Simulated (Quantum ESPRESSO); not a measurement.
Input and output of a self-consistent single point for Pb2Au (Ibam, 6 atoms in the cell) (Quantum ESPRESSO).

Level of theory: PBEsol, GBRV 1.5 ultrasoft (PBESOL) pseudopotentials (plane waves; Quantum ESPRESSO 7.5).

```
Pb2Au
1.0
    3.71066     3.71587     2.85764
   -3.71066     3.71587     2.85764
   -3.71066    -3.71587     2.85764
Pb Au
4 2
Direct
  0.84044   0.31922   0.84034
  0.15956   0.68078   0.15966
  0.34044   0.99990   0.65966
  0.65956   0.00010   0.34034
  0.75000   0.50000   0.25000
  0.25000   0.50000   0.75000
```

Reference input (self-consistent single point, DFT, PBEsol, plane waves, GBRV 1.5 ultrasoft (PBESOL) pseudopotentials): ecutwfc = 40 Ry; ecutrho = 320 Ry; occupations = smearing; smearing = marzari-vanderbilt; degauss = 0.0147 Ry; potentials = {Pb: pb_pbesol_v1.uspp.F.UPF, Au: au_pbesol_v1.uspp.F.UPF}; K_POINTS = automatic 4 4 4 1 1 1; conv_thr = 1e-10 Ry; mixing_beta = 0.5. This run's input differs from it in these lines:

```diff
@@ -19,3 +19,3 @@
    smearing = 'marzari-vanderbilt',
-   degauss = 0.0147,
+   degauss = 0.02205,
 /
```

Output, abridged:

```
     Self-consistent Calculation

     iteration #  1     ecut=    40.00 Ry     beta= 0.50

     Threshold (ethr) on eigenvalues was too large:
     Diagonalizing with lowered threshold

     negative rho (up, down):  6.140E-02 0.000E+00

     total energy              =    -884.94656552 Ry
     estimated scf accuracy    <       0.31170066 Ry

     iteration #  2     ecut=    40.00 Ry     beta= 0.50

     negative rho (up, down):  6.100E-02 0.000E+00

     total energy              =    -885.03127293 Ry
     estimated scf accuracy    <       0.28715523 Ry

     iteration #  3     ecut=    40.00 Ry     beta= 0.50

     negative rho (up, down):  6.127E-02 0.000E+00

     total energy              =    -885.07782588 Ry
     estimated scf accuracy    <       0.00258506 Ry

   [... 8 blocks of this kind left out ...]

     iteration # 12     ecut=    40.00 Ry     beta= 0.50

     negative rho (up, down):  6.198E-02 0.000E+00

     total energy              =    -885.07877881 Ry
     estimated scf accuracy    <          1.4E-10 Ry

     iteration # 13     ecut=    40.00 Ry     beta= 0.50

     negative rho (up, down):  6.198E-02 0.000E+00
     End of self-consistent calculation

     the Fermi energy is    11.7838 ev

!    total energy              =    -885.07877881 Ry
     estimated scf accuracy    <          4.8E-11 Ry
     smearing contrib. (-TS)   =      -0.00193779 Ry
     internal energy E=F+TS    =    -885.07684102 Ry

     convergence has been achieved in  13 iterations

     negative rho (up, down):  6.198E-02 0.000E+00

     Forces acting on atoms (cartesian axes, Ry/au):

     atom    1 type  1   force =     0.00078851   -0.00081274    0.00000000
     atom    2 type  1   force =    -0.00078851    0.00081274    0.00000000
     atom    3 type  1   force =     0.00078851    0.00081274    0.00000000
     atom    4 type  1   force =    -0.00078851   -0.00081274    0.00000000
     atom    5 type  2   force =     0.00000000    0.00000000   -0.00000000
   [... lines left out ...]
     Total force =     0.002265     Total SCF correction =     0.000040
   [... lines left out ...]

     negative rho (up, down):  6.198E-02 0.000E+00
          total   stress  (Ry/bohr**3)                   (kbar)     P=      -21.96
  -0.00018310   0.00000000  -0.00000000          -26.93        0.00       -0.00
   0.00000000  -0.00018284   0.00000000            0.00      -26.90        0.00
  -0.00000000   0.00000000  -0.00008200           -0.00        0.00      -12.06

   JOB DONE.
```

The run converged in 13 iterations. Against the reference run the free energy goes down by 1.7 meV/atom, the pressure moves little (-2.19 to -2.20 GPa) and the largest force goes from 0.054 to 0.029 eV/Å.

The starting cell comes from a database of computed structures (which also holds hypothetical and non-ambient phases and stackings), without a prior relaxation at this level.

Cost on one core of a shared machine: roughly 4 min.
